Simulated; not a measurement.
**A computed series for CsGeI3: element substitutions**

Base system: CsGeI₃ (space group R3m, No. 160; a = 8.447 Å, c = 10.844 Å (hexagonal axes)).

Each row replaces one element on all its sites; cell and atoms are relaxed.

Levels (PAW): r2SCAN (500 eV, no spin-orbit coupling); HSE06 (420 eV, no SOC).

Band gaps by level, all at the geometries relaxed with r2SCAN:

```
case      r2SCAN    HSE06
-------  -------  -------
base     1.16 eV  1.44 eV
Ge → Si  0.73 eV        ?
I → Cl   2.38 eV        ?
```

Problem. Complete the table.

Solution. 
- Ge → Si, HSE06: 1.06 eV
- I → Cl, HSE06: 2.82 eV

Single points use the geometry relaxed with r2SCAN. HSE06 gaps are upper bounds (no full band path). Spin-orbit coupling, missing from the scalar runs, can matter with I. Whether these cells are dynamically stable was not tested. For CsSiI3 and CsGeCl3 in this form, whether it has been made was not checked. The base started in Cm and relaxed to R3m at this level.
